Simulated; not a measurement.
GeF4 (space group I-43m, No. 217)

```yaml
crystal:
  lattice:
    - [-2.92109, 2.92109, 2.92109]
    - [2.92109, -2.92109, 2.92109]
    - [2.92109, 2.92109, -2.92109]
  atoms:
    - { symbol: Ge, position: [0.00000, 0.00000, 0.00000] }
    - { symbol: F, position: [0.00000, 0.66128, 0.00000] }
    - { symbol: F, position: [0.33872, 0.33872, 0.33872] }
    - { symbol: F, position: [0.66128, 0.00000, 0.00000] }
    - { symbol: F, position: [0.00000, 0.00000, 0.66128] }
```

Calculations: Kohn–Sham DFT with the PBE functional, run with PAW and 420 eV plane waves, no spin-orbit coupling, earlier PAW set. Γ-centred 8×8×8 mesh, Fermi–Dirac width 0.05 eV.

- Volume per atom = 19.94 Å³
- Density = 2.48 g/cm³
- Band gap = 5.70 eV, indirect, H → Γ
- Electron mass = 0.89 mₑ
- Total energy = -1505.817 eV/atom (σ→0; compares only within this code and set-up)

Masses are band curvatures over ±0.01 Å⁻¹ around the edge. Whether these cells are dynamically stable was not tested.
